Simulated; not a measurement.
zinc blende GaP, (001) cell, strained to Si -2.0% (held in plane at the lattice of Si strained by -2 %): strain -2.61 and -2.61 % in plane, +2.15 % along the normal after relaxing.

```yaml
crystal:
  lattice:
    - [3.79166, 0.00000, 0.00000]
    - [0.00000, 3.79166, 0.00000]
    - [0.00000, 0.00000, 5.62476]
  atoms:
    - { symbol: Ga, position: [0.00000, 0.00000, 0.00000] }
    - { symbol: P, position: [0.50000, 0.00000, 0.25000] }
    - { symbol: Ga, position: [0.50000, 0.50000, 0.50000] }
    - { symbol: P, position: [0.00000, 0.50000, 0.75000] }
```

Values marked by level come from PBE (plane waves to 420 eV, PAW); r2SCAN (plane waves to 500 eV, PAW); PBE with spin-orbit coupling (plane waves to 420 eV, PAW); HSE06 (plane waves to 420 eV, PAW); HSE06 with spin-orbit coupling (plane waves to 420 eV, PAW). Geometries and values that name no level are of the first. Values not marked SOC have no spin–orbit coupling; PBE gaps are too small against experiment. Its k-point mesh 8×8×6, Fermi–Dirac width 0.01 eV. HSE06 ran on meshes of its own (5×5×4, 5×5×3); its edges and gaps are taken over the mesh and over extra points off it, mostly where PBE has its edges.

All levels ran on one geometry.

| level | mesh | gap (eV) | valence edge over the mean potential (eV) | conduction edge (eV) |
|---|---|---|---|---|
| PBE | 8×8×6 | 1.36 | 3.74 | 5.10 |
| r2SCAN | 8×8×6 | 1.60 | 3.56 | 5.16 |
| HSE06 | 5×5×4 | (withheld) | (withheld) | (withheld) |
| PBE+SOC | 8×8×6 | 1.33 | 3.77 | 5.10 |
| HSE06+SOC | 5×5×3 | (withheld) | (withheld) | (withheld) |

Q: What belongs in the gaps?

A: 
- HSE06, gap (eV): 2.03
- HSE06, valence edge over the mean potential (eV): 3.31
- HSE06, conduction edge (eV): 5.34
- HSE06+SOC, gap (eV): 2.00
- HSE06+SOC, valence edge over the mean potential (eV): 3.34
- HSE06+SOC, conduction edge (eV): 5.34
